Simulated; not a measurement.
Lowest of 16 computed structures of the (112) face of germanium against the chemical potentials of H and Cl, with its surface energy in J/m². Each slab's bottom is built like the top and closed by H; its share is half the symmetric H-closed slab's excess energy. Atoms count from the bulk crystal, ½ H2 and ½ Cl2 at 0 K; no zero-point or thermal terms; pairings within the small cells named, not the largest reconstructions. Small differences also carry the error of unlike k-meshes. Structures: A: 1 pair of surface atoms bonded, no caps; B: 1 pair of surface atoms bonded, Cl on every dangling bond; C: 1 pair of surface atoms bonded, H on every dangling bond; D: 1 pair of surface atoms bonded, Cl on a one-bond Ge at depth 1.2 Å, H on the other 5 dangling bonds.

Level of theory: PBE (plane waves to 420 eV, PAW).

| Δμ(H) (eV) | Δμ(Cl) = -2.6 eV | Δμ(Cl) = -2.2 eV | Δμ(Cl) = -1.9 eV | Δμ(Cl) = -1.6 eV | Δμ(Cl) = -1.3 eV |
|---|---|---|---|---|---|
| -1.6 | A 0.89 | … | A 0.89 | B 0.62 | B 0.26 |
| -1.3 | A 0.89 | A 0.89 | A 0.89 | B 0.62 | B 0.26 |
| -1.0 | … | A 0.89 | A 0.89 | B 0.62 | B 0.26 |
| -0.7 | … | … | A 0.89 | B 0.62 | B 0.26 |
| -0.4 | … | C 0.83 | D 0.82 | B 0.62 | B 0.26 |

Some entries are withheld; supply them.


- -1.6, Δμ(Cl) = -2.2 eV: A 0.89
- -1.0, Δμ(Cl) = -2.6 eV: A 0.89
- -0.7, Δμ(Cl) = -2.6 eV: A 0.89
- -0.7, Δμ(Cl) = -2.2 eV: A 0.89
- -0.4, Δμ(Cl) = -2.6 eV: C 0.83
